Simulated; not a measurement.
```xyz
72
Lattice="5.3575 0.0023 -0.1380 2.6799 4.6407 0.0759 -1.2644 -1.0780 32.9129" Properties=species:S:1:pos:R:3 pbc="T T T"
Si     4.8831     3.5921     4.8618
Si     2.2037     2.0675     4.8828
Si     4.9060     0.5100     4.7870
Si     5.0216     3.4449     9.9296
Si     2.3431     1.8979     9.9504
Si     5.0211     0.3528     9.8312
Si     4.0621     1.9779     7.3761
Si     1.3877     0.4298     7.3987
Si     6.7414     3.5247     7.3557
Si     5.7308     2.1952     2.2190
Si     2.9853     0.5855     2.3911
Si     3.0532     3.6256     2.3345
C      4.9390     3.5410     6.7903
C      2.2597     1.9984     6.8110
C      4.9457     0.4501     6.7059
C      4.8173     3.7438     1.7398
C      2.1380     2.1109     1.7610
C      4.7836     0.6112     1.5293
C      4.1123     1.9175     9.3038
C      1.4359     0.3695     9.3262
C      6.7915     3.4646     9.2840
C      5.7591     2.0680     4.1763
C      3.1074     0.5268     4.2715
C      3.0811     3.6309     4.2951
Si     5.1454     3.2802    14.9882
Si     2.4823     1.7380    15.0082
Si     5.1477     0.2037    14.8915
Si     5.3641     3.2461    20.0619
Si     2.4612     1.5936    20.0887
Si     5.3419    -0.0945    19.9650
Si     4.3251     1.6590    17.5525
Si     1.6432     0.1149    17.4956
Si     7.0025     3.2106    17.4343
Si     5.9810     1.8206    12.3896
Si     3.2997     0.2711    12.4100
Si     3.2999     3.3671    12.5071
C      5.1922     3.2174    16.9129
C      2.5354     1.6769    16.9323
C      5.1960     0.1474    16.8152
C      5.0706     3.3845    11.8534
C      2.3930     1.8378    11.8742
C      5.0703     0.2933    11.7559
C      4.3783     1.5941    19.6201
C      1.6912     0.0559    19.3891
C      7.0511     3.1520    19.3027
C      6.0334     1.7611    14.3173
C      3.3482     0.2080    14.3377
C      3.3474     3.3092    14.4349
La     4.4468     1.5120    22.3748
O      5.6323     3.4752    21.7091
O      2.8336     4.1587    21.8177
O      2.1516     1.6041    21.7497
La     1.8379    -0.1066    24.4794
Al     1.7825     3.0353    23.0985
O      3.2138     2.3852    24.1899
O      5.9434     2.0886    24.0326
O      4.2981    -0.1197    24.0415
La     1.8571     2.9280    26.7723
Al     4.5368     1.4072    25.4732
O      0.5632     0.4900    26.3159
O      3.1921     0.6656    26.4620
O      4.7427     2.9598    26.3917
La     4.2069     1.3921    29.2149
Al     1.8301    -0.2255    27.7104
O      3.1767    -0.9279    28.8929
O      0.4855    -1.1504    28.4098
O      1.6907     1.3397    28.6244
La     1.1052    -0.4220    32.3357
Al     1.4930     2.4822    30.0277
O      2.9567     2.5835    30.9543
O      5.7240     1.4790    30.8502
O      3.4260    -0.4280    33.0558
```

The first 48 atoms are the substrate (SiC-4H), the rest the film (LaAlO3-c).

All values below come from PBE (plane waves to 420 eV, PAW). Spin–orbit coupling is left out; PBE gaps are too small against experiment. Its k-point mesh 5×5×1, Fermi–Dirac width 0.05 eV.

Q: Describe the bonding at the interfaces and give the slope of the mean potential energy across the substrate.

A: A periodic stack without vacuum, cubic LaAlO3 (1 1 1) on 4H silicon carbide (0 0 1) (film strained to the substrate, faces as cut): substrate slab Si24C24, film La5O15Al4, surface cells [[-1, 1], [-2, -1]] and [[1, 0], [0, 1]], film strained by -0.6 and -0.6 %, faces C/Si and LaO3/LaO3 as cut (like faces can put a slab off its formula).
```
Item                                                                                                              Result
--------------------------------------------------------------------------------  --------------------------------------
interface area                                                                                                   24.9 Å²
period                                                                                                           32.89 Å
gaps between the outermost planes at the two interfaces                                                  1.64 and 1.39 Å
La–Si contacts across the interfaces within 1.22 times the sum of covalent radii                          6, mean 3.31 Å
C–La contacts across the interfaces within 1.22 times the sum of covalent radii                           4, mean 2.87 Å
O–Si contacts across the interfaces within 1.22 times the sum of covalent radii                           3, mean 1.69 Å
C–O contacts across the interfaces within 1.22 times the sum of covalent radii                            1, mean 1.39 Å
two interfaces                                                                                                    unlike
spin-polarised check at this geometry                                                            falls back to no moment
slope of the mean potential energy in the substrate                                                      -15.6 MV/cm × e
```
